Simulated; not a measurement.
We consider 1T (CdI2-type) PtTe2, described by r²SCAN+rVV10 (PAW).

Run with plane-wave cutoff 560 eV, 18×18×12 k mesh (along the axes of the cell as run), Fermi–Dirac smearing 0.05 eV, scalar-relativistic PAW data made under PBE.

The cell is scaled about its equilibrium volume:

Shape and atoms are relaxed at each volume.

```tsv
V (Å³/atom)	P (GPa)	c (Å)	a (Å)
23.950	2.36	5.125	4.024
24.449	1.04	5.205	4.034
24.948	0.00	5.290	4.042
25.447	-0.76	5.382	4.047
25.946	-1.30	5.484	4.048
```

Note: the bulk modulus comes from volumes at which shape and atoms were relaxed.
